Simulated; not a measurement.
CoGe2: biaxial strain +4.09 %, plane normal [001], relaxed out of plane

Base system: CoGe2 (space group Cmce, No. 64; a = 10.757 Å, b = 5.592 Å, c = 5.590 Å; non-magnetic; a cell from a computed database, its experimental status unchecked). Axes: x, y, z lie along a, b, c of the conventional cell.

One thing is altered: biaxial strain +4.09 %, plane normal [001], relaxed out of plane (Cartesian); in-plane vectors clamped, the third vector and the atoms free.

The values are results of PBEsol (PAW, without spin-orbit coupling), not measurements. k-mesh 8×8×7 (Γ-centred); smearing 0.05 eV (Fermi–Dirac).

- Volume per atom = 14.75 Å³ (base 14.01 Å³)
- Pressure (mean of the normal stresses, compression positive) = -6.2 GPa (base 0.0 GPa)
- Band gap = zero (base zero)
- Out-of-plane strain = -2.86 % (rough)
- Mean in-plane stress (compression positive) = -9.3 GPa (rough)

Without a gap, meshes like the base's 8×8×7 leave anisotropic stresses uncertain by several tenths of a GPa, and small strain energies with them. Stability against distortions was not tested. Seeded moments were not kept for the base. The final runs are not spin-polarised.
